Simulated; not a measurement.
System: Ca2ZnN2 (I4/mmm, No. 139). Method: PBE (PAW).

Numerical settings: plane-wave cutoff 520 eV, 14×14×14 k mesh, Fermi–Dirac smearing 0.01 eV, scalar-relativistic PAW data made under PBE.

Cell (measured lattice):

```yaml
crystal:
  lattice:
    - [-1.79175, 1.79175, 6.32915]
    - [1.79175, -1.79175, 6.32915]
    - [1.79175, 1.79175, -6.32915]
  atoms:
    - { symbol: Zn, position: [0.00000, 0.00000, 0.00000] }
    - { symbol: Ca, position: [0.33600, 0.33600, 0.00000] }
    - { symbol: Ca, position: [0.66400, 0.66400, 0.00000] }
    - { symbol: N, position: [0.14550, 0.14550, 0.00000] }
    - { symbol: N, position: [0.85450, 0.85450, 0.00000] }
```

Problem. What does this level give for the band gap and smallest direct gap on the k points sampled?

Solution. 
- band gap = 0.76 eV (indirect)
- smallest direct gap on the k points sampled = 0.99 eV

Measured, for comparison: band gap 1.6 eV (temperature not stated, not corrected to a static lattice; as tabulated in Kumar and Gautam (2023), arXiv:2209.12458). Computed (rounded) less measured: band gap -0.84 eV.

Note: cell and atoms aren't relaxed at this level (largest force component 0.06 eV/Å).

The computed numbers hold no vibrational or temperature effects.

Computing time: roughly 60 core-seconds.
